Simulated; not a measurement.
# Worked example: self-consistent single point of ZnGeN2 (Pna2_1, 16 atoms in the cell) in the unnamed code

Method of the run: PBEsol, PAW files made with PBE (plane waves; the unnamed code).

This input was run:

Unnamed-code input:
```yaml
crystal:
  lattice:
    - [5.452800, 0.000000, 0.000000]
    - [0.000000, 6.435290, 0.000000]
    - [0.000000, 0.000000, 5.193320]
  atoms:
    - { symbol: Zn, position_ang: [3.180782, 5.633710, 5.189737] }
    - { symbol: Zn, position_ang: [2.272018, 0.801580, 2.593077] }
    - { symbol: Zn, position_ang: [4.998418, 2.416065, 2.593077] }
    - { symbol: Zn, position_ang: [0.454382, 4.019225, 5.189737] }
    - { symbol: Ge, position_ang: [0.418775, 0.807050, 0.001350] }
    - { symbol: Ge, position_ang: [5.034025, 5.628240, 2.598010] }
    - { symbol: Ge, position_ang: [2.307625, 4.024695, 2.598010] }
    - { symbol: Ge, position_ang: [3.145175, 2.410595, 0.001350] }
    - { symbol: N, position_ang: [3.259084, 5.531968, 2.038015] }
    - { symbol: N, position_ang: [2.193716, 0.903322, 4.634675] }
    - { symbol: N, position_ang: [4.920116, 2.314323, 4.634675] }
    - { symbol: N, position_ang: [0.532684, 4.120967, 2.038015] }
    - { symbol: N, position_ang: [3.086994, 2.510278, 1.864402] }
    - { symbol: N, position_ang: [2.365806, 3.925012, 4.461062] }
    - { symbol: N, position_ang: [5.092206, 5.727923, 4.461062] }
    - { symbol: N, position_ang: [0.360594, 0.707367, 1.864402] }
kpoints:
  mp_grid: { grid: [4, 3, 4] }
hamiltonian:
  xc: pbesol
  pseudopotentials: { paw: { folder: ./paw }, kind: paw }
scf:
  occupations: { method: fixed }
output:
  forces: true
  eigenvalues: true
  stress: true
```

Output, abridged:

```
WARN basis.ecutwfc = 420 eV, the default
WARN dft: RAYON_NUM_THREADS=1 ignored (pool sized by the plan → 1); use --threads N
Pseudopotentials: kind: paw
Pseudopotential: Zn, paw, valence charge 12
Pseudopotential: Ge, paw, valence charge 14
Pseudopotential: N, paw, valence charge 5
Crystal: 16 atoms, lattice volume = 182.235 Å³
Basis set: ecut = 420 eV, 3579 PW (Γ), exchange–correlation on 80×90×72 points (8 copies of the dense FFT grid, shifted against one another)
Bands: 88, of which v1, the nominal top of the filled ones, is band 72 counted from 1 (71 counted from 0)
Symmetry: 4 space group operations
Space group: Pna21 (ITA 33), of the structure as read, at distance tolerance 5.7e-5 Å
k-points: 18 of 48 (time reversal used)
PAW frozen core: Zn, regenerated for the run's functional, and the local potential with it
PAW frozen core: Ge, regenerated for the run's functional, and the local potential with it
PAW frozen core: N, regenerated for the run's functional, and the local potential with it
Initial density: superposition of atomic densities (chi_scale 0.1, normalization cell, long waves kept (reshape's long-wave potential 0.03 eV rms))
Initial wavefunctions: pseudopotential atomic-orbital guess
Eigensolver: davidson
Functional: x = pbesol(κ = 0.804, μ = 0.12345679012345678), c = pbesol(β = 0.046)
SCF iter   1: F=—  HF=-33174.762444 eV  |F-HF|=—  |Δ(HF+E_count)|=         —  Δρ=9.77e-2  dr2=1.63e1  ethr=3.10e-3  ⟨swp⟩=4.6  Hψ=5527  notcnv=0  defer=222
all-band conjugate gradients solve this SCF's bands
preconditioner: auto → Resta (q_TF=auto, 2.623 Å⁻¹)
SCF iter   2: F=—  HF=-33170.569110 eV  |F-HF|=—  |Δ(HF+E_count)|=    4.19e0  Δρ=3.67e-2  dr2=1.45e0  ethr=3.10e-3  ⟨swp⟩=2.2  Hψ=2874  notcnv=0  defer=220
SCF iter   3: F=—  HF=-33170.290174 eV  |F-HF|=—  |Δ(HF+E_count)|=   2.79e-1  Δρ=1.86e-2  dr2=4.18e-1  ethr=1.01e-3  ⟨swp⟩=2.0  Hψ=2490  notcnv=0  defer=247
SCF iter   4: F=—  HF=-33170.261140 eV  |F-HF|=—  |Δ(HF+E_count)|=   2.90e-2  Δρ=1.07e-2  dr2=1.12e-1  ethr=2.90e-4  ⟨swp⟩=2.1  Hψ=2187  notcnv=0  defer=248
SCF iter   5: F=—  HF=-33170.231887 eV  |F-HF|=—  |Δ(HF+E_count)|=   2.93e-2  Δρ=2.45e-3  dr2=7.70e-3  ethr=7.77e-5  ⟨swp⟩=2.0  Hψ=2609  notcnv=0  defer=248
SCF iter   6: F=—  HF=-33170.234660 eV  |F-HF|=—  |Δ(HF+E_count)|=   2.77e-3  Δρ=7.84e-4  dr2=6.29e-4  ethr=5.35e-6  ⟨swp⟩=2.0  Hψ=2750  notcnv=0  defer=250
SCF iter   7: F=—  HF=-33170.234191 eV  |F-HF|=—  |Δ(HF+E_count)|=   4.69e-4  Δρ=3.13e-4  dr2=1.18e-4  ethr=4.37e-7  ⟨swp⟩=2.0  Hψ=2740  notcnv=0  defer=250
SCF iter   8: F=—  HF=-33170.234307 eV  |F-HF|=—  |Δ(HF+E_count)|=   1.16e-4  Δρ=8.11e-5  dr2=1.07e-5  ethr=8.20e-8  ⟨swp⟩=2.0  Hψ=2693  notcnv=0  defer=168
SCF iter   9: F=—  HF=-33170.234330 eV  |F-HF|=—  |Δ(HF+E_count)|=   2.37e-5  Δρ=2.26e-5  dr2=5.11e-7  ethr=7.45e-9  ⟨swp⟩=2.2  Hψ=2396  notcnv=0  defer=168
SCF iter  10: F=—  HF=-33170.234331 eV  |F-HF|=—  |Δ(HF+E_count)|=   2.69e-7  Δρ=7.93e-6  dr2=1.12e-7  ethr=6.94e-11  ⟨swp⟩=13.4  Hψ=8576  notcnv=0
SCF iter  11: F=-33170.234331 eV  HF=-33170.234331 eV  |F-HF|=3.39e-8  |Δ(HF+E_count)|=   1.00e-9  Δρ=4.77e-6  dr2=4.39e-8  ethr=6.94e-11  ⟨swp⟩=4.9  Hψ=4821  notcnv=0
SCF 1 converged in 11 iterations: F = -33170.234331 eV  dr2 = 4.39e-8
SCF converged after 11 iterations
Free energy (F): -33170.234331 eV
Harris-Foulkes:  -33170.234331 eV  (|F-HF|=3.39e-8)
Internal energy: -33170.234331 eV  (E = F + TS)
E sigma→0 (E₀):  -33170.234331 eV
Fermi energy:    9.565979 eV
--- Per-component energies (eV) ---
  E_band       = -179.090572
  E_kinetic    = 1989.724771
  E_local      = -16595.427017  (includes V_loc(G=0)·N_el)
  E_nonlocal   = 4472.551994
  E_hartree    = 7033.670565
  E_xc         = -1062.783805
  E_vxc        = -1062.087385  (∫ρ·V_xc dr)
  E_paw        = -16341.357987  (= ΣΔE_a)
  E_vpaw       = -3051.199828  (= ΣTr[D̂ρ^β])
  E_aug_tail   = 0.005849  (compensation charges beyond the density's cutoff)
  E_ewald      = -12673.704664
  E_core_change = 7.085965  (= ΣΔE_core)
  E_smearing   = -0.000000  (= −TS)
  E_closure    = 0.000000  (closes the sum)
  Σ components = -33170.234331   (vs F -33170.234331, Δ=0.00e0)
--- Forces (eV/Å), atoms counted from 1 ---
  atom   1  Zn     0.02332747    -0.01059254     0.01570264
  atom   2  Zn    -0.02332747     0.01059254     0.01570264
  atom   3  Zn    -0.02332747    -0.01059254     0.01570264
  atom   4  Zn     0.02332747     0.01059254     0.01570264
  atom   5  Ge    -0.00078923     0.01090577    -0.00125591
  atom   6  Ge     0.00078923    -0.01090577    -0.00125591
  atom   7  Ge     0.00078923     0.01090577    -0.00125591
  atom   8  Ge    -0.00078923    -0.01090577    -0.00125591
  atom   9  N     -0.07543673     0.13802603    -0.12116459
  atom  10  N      0.07543673    -0.13802603    -0.12116459
  atom  11  N      0.07543673     0.13802603    -0.12116459
  atom  12  N     -0.07543673    -0.13802603    -0.12116459
  atom  13  N      0.07980681    -0.15632108     0.10672722
  atom  14  N     -0.07980681     0.15632108     0.10672722
  atom  15  N     -0.07980681    -0.15632108     0.10672722
  atom  16  N      0.07980681     0.15632108     0.10672722
  max |Σ_I F_I| component: 3.75e-5 eV/Å
--- Stress (GPa, compression-positive) ---
       -0.762841       0.000000       0.000000
        0.000000      -0.985700       0.000000
        0.000000       0.000000      -0.651419
  P = ⅓ Tr σ = -0.8000 GPa (-8.000 kbar)
  The stress holds the Pulay correction. Without it, at fixed plane waves, as pw.x and ABINIT print it: P = -1.1682 GPa
--- Band table (eV; the first three rows and the last of 18) ---
  k-point 0: bands = ["-14.4210", "-14.4193", "-14.4110", "-14.4003", "-14.3984", "-14.3672", "-14.3629", "-14.3304", "-14.3280", "-14.3206", "-14.3154", "-14.3143", "-14.2762", "-14.2626", "-14.2604", "-14.2475", "-14.2466", "-14.2462", "-14.2385", [...]
  k-point 1: bands = ["-14.4182", "-14.4143", "-14.4120", "-14.4006", "-14.3981", "-14.3728", "-14.3608", "-14.3334", "-14.3267", "-14.3200", "-14.3165", "-14.3160", "-14.2712", "-14.2595", "-14.2584", "-14.2507", "-14.2482", "-14.2462", "-14.2402", [...]
  k-point 2: bands = ["-14.4150", "-14.4150", "-14.4025", "-14.4025", "-14.3917", "-14.3917", "-14.3467", "-14.3467", "-14.3206", "-14.3206", "-14.3184", "-14.3184", "-14.2603", "-14.2603", "-14.2529", "-14.2529", "-14.2519", "-14.2519", "-14.2380", [...]
  k-point 17: bands = ["-14.4183", "-14.4183", "-14.4111", "-14.4111", "-14.3682", "-14.3682", "-14.3658", "-14.3658", "-14.3215", "-14.3215", "-14.3087", "-14.3087", "-14.2647", "-14.2647", "-14.2600", "-14.2600", "-14.2408", "-14.2408", [...]
```

The run converged in 11 iterations.

The starting cell comes from a database of computed structures (which also holds hypothetical and non-ambient phases and stackings), without a prior relaxation at this level. The unnamed code's pressure includes its estimate of the finite-basis (Pulay) stress.
